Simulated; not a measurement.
Zinc-blende KCl (model structure)

Computed with PBE-D3(BJ) (PAW).

Settings: plane-wave cutoff 500 eV, 8×8×8 k mesh, gaussian smearing 0.02 eV, scalar-relativistic PAW data made under PBE.

Cell (relaxed at this level):

```yaml
crystal:
  lattice:
    - [0.00000, 3.48242, 3.48242]
    - [3.48242, 0.00000, 3.48242]
    - [3.48242, 3.48242, 0.00000]
  atoms:
    - { symbol: K, position: [0.00000, 0.00000, 0.00000] }
    - { symbol: Cl, position: [0.25000, 0.25000, 0.25000] }
```

```
Property                       Result
--------  ---------------------------
band gap  4.82 eV (on the SCF k mesh)
```

Note: the relaxation could raise the start's symmetry but not lower it, so the cell can be a saddle point.

The computed numbers hold no vibrational or temperature effects.

It cost very roughly 25 core-seconds of CPU time.

A model structure was made by putting elements into a prototype or built by hand; it is no filed structure, need not be a known phase, and can be a saddle point held by its symmetry.
